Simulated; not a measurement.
Here is the system:

```
TiO2
1.0
    4.59977     0.00000     0.00000
    0.00000     4.59977     0.00000
    0.00000     0.00000     2.94138
Ti O
2 4
Direct
  0.00000   0.00000   0.00000
  0.50000   0.50000   0.50000
  0.30461   0.30461   0.00000
  0.80461   0.19539   0.50000
  0.19539   0.80461   0.50000
  0.69539   0.69539   0.00000
```

No spin polarisation.

Calculations: PBEsol, no spin-orbit coupling. Γ-centred 7×7×11 mesh, Fermi–Dirac width 0.05 eV.

### Question
Estimate the band gap.

### Answer
1.87 eV.

### Question
Predict the width of the top valence band.

### Answer
1.64 eV.

### Question
Estimate the gap character.

### Answer
Direct at Γ.

Load acts through the strain it causes; cell and atoms are relaxed under it. Whether these cells are dynamically stable was not tested. All final runs are without spin polarisation. The cell was made from TiO₂ in the rutile structure (space group P4_2/mnm, No. 136) by this change: pressure −1 GPa.
